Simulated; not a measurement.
Starting structure for C on the 1x1 (100) surface of rock-salt TiN (cut with top plane N + Ti), one in a 2x1 cell, started at the site 'top N'.

Host crystal: rock-salt TiN, a metal or without a clear band gap (PBE).

```yaml
crystal:
  lattice:
    - [6.00603, 0.00000, 0.00000]
    - [0.00000, 3.00301, 0.00000]
    - [0.00000, 0.00000, 25.50000]
  atoms:
    - { symbol: N, position: [0.00000, 0.00000, 0.37332] }
    - { symbol: N, position: [0.50000, 0.00000, 0.37332] }
    - { symbol: Ti, position: [0.25000, 0.50000, 0.37990] }
    - { symbol: Ti, position: [0.75000, 0.50000, 0.37990] }
    - { symbol: N, position: [0.25000, 0.50000, 0.45741] }
    - { symbol: N, position: [0.75000, 0.50000, 0.45741] }
    - { symbol: Ti, position: [0.00000, 0.00000, 0.45964] }
    - { symbol: Ti, position: [0.50000, 0.00000, 0.45964] }
    - { symbol: N, position: [0.00000, 0.00000, 0.54259] }
    - { symbol: N, position: [0.50000, 0.00000, 0.54259] }
    - { symbol: Ti, position: [0.25000, 0.50000, 0.54036] }
    - { symbol: Ti, position: [0.75000, 0.50000, 0.54036] }
    - { symbol: N, position: [0.25000, 0.50000, 0.62668] }
    - { symbol: N, position: [0.75000, 0.50000, 0.62668] }
    - { symbol: Ti, position: [0.00000, 0.00000, 0.62010] }
    - { symbol: Ti, position: [0.50000, 0.00000, 0.62010] }
    - { symbol: C, position: [0.25000, 0.50000, 0.68551] }
```

Calculation: PBE (plane waves to 420 eV, PAW).

Slab: 17 atoms, 6.5 Å thick at the start under the adsorbate (thin: gaps and levels are the slab's own); k 5x10x1, smearing 0.1 eV, dipole-corrected; 8 atoms held, the rest relaxed; symmetry of the start imposed; spin-polarised, no spin-orbit, no U, no dispersion correction. Held atoms (counted from 1): 1, 2, 3, 4, 5, 6, 7, 8.

Q: Which atoms move most when this structure relaxes, how far, and what energy is gained?

A: the energy falls by 1.21 eV; the adsorbate paired with a surface N atom. The run ends with a moment of 0.0 μB a cell. At the end it is bonded to N + 4 Ti. In PBE it is, or lies within 0.03 eV of, the lowest of the starts that converged. Moves over a fifth of the largest (Å, atoms counted from 1):

| atom | Δx | Δy | Δz |
|---|---|---|---|
| C17 | 0.00 | 0.00 | -0.40 |
| N13 | 0.00 | 0.00 | -0.22 |
| Ti15 | -0.06 | 0.00 | 0.20 |
| Ti16 | 0.06 | 0.00 | 0.20 |

Path of the relaxation:

```
step  E − E_final (eV)  largest force component (eV/Å)
----  ----------------  ------------------------------
1                1.213                           4.020
2                0.475                           3.100
3                0.088                           2.619
4                0.032                           1.121
5                0.004                           0.208
6                0.001                           0.084
7                0.000                           0.041
8                0.000                           0.004
```
